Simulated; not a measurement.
Adsorption energy and surface dipole of N on the 1x1 (111) surface of fcc Pd, one in a 2x2 cell, started at the site 'hollow Pd-Pd-Pd over Pd at depth 4.5 Å', worked from the runs' numbers; total energies count from the potentials' own zero.

These are PBE (plane waves to 420 eV, PAW) values and carry that method's errors.

Set-up: 17 atoms, 6.8 Å thick at the start under the adsorbate (thin: gaps and levels are the slab's own); mesh 6x6x1; 0.1 eV smearing; dipole correction on; 8 atoms held, the rest relaxed; start symmetry kept, larger cells not searched; no spin, no spin-orbit, no U, no dispersion correction. At the end it is bonded to 3 Pd. In PBE it is, or lies within 0.03 eV of, the lowest of the starts that converged.

```tsv
quantity	value
slab with the adsorbate	-111944.700 eV
clean slab, same cell and mesh	-111561.089 eV
reference, ½ N2(g)	-384.013 eV
area of the cell	26.94 Å²
change of the step from the bottom to the top vacuum level	0.308 eV
```

**Question.** What is the adsorption energy against this reference?

**Answer.** E(slab + adsorbate) − E(slab) − E(reference) = 0.40 eV, so in this state the adsorbate is less stable than in the reference, at a coverage of 3.71 a nm².

**Question.** What dipole does adsorption add to the slab along the outward normal (Helmholtz relation, ε₀ = 0.005526 e/(V·Å))?

**Answer.** p = −ε₀·A·ΔV = -0.046 e·Å = -0.22 D; its negative end points to the vacuum, which raises the vacuum level.
